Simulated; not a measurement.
Defect: Br vacancy in KBr (Fm-3m), charge state +1. The step: one Br atom jumps into the vacancy from a nearby Br site; the atom moves 4.53 Å along (0.00, 0.48, 0.48) of the unit cell; the moving atom starts with neighbours 2 K at 3.30, 2 K at 3.37, 2 K at 3.42 Å and ends with 2 K at 3.30, 2 K at 3.37, 2 K at 3.42 Å. DFT values are from the program (plane-wave PAW, 420 eV unless said) in a cell of 64 host sites, spin-restricted, static, with no finite-size correction. The charge state is imposed; whether it is stable for some Fermi level was not computed. Forms of the defect that were not tried may lie lower. For the PBE band: the saddle point's order was not checked, and it lies on a symmetry element of the cell, where a band can be held.

```tsv
Level	Forward barrier (eV)	Cost of the band or of the saddle's single point
CHGNet universal potential (has no charge state), its own band	0.60	-
PBE, the Γ point alone, band relaxed	0.61	around 11 core-minutes (rough)
PBE, a 2×2×2 k-point mesh shifted by half a step, same geometries	0.63	very roughly 5 core-minutes
r2SCAN at 500 eV, the Γ point alone, same geometries	___	about 100 core-seconds (a rough figure)
```

**Question.** Fill in the missing entries.

**Answer.** 
- r2SCAN at 500 eV, the Γ point alone, same geometries, Forward barrier (eV): 0.66

The program is a code for electronic structure.
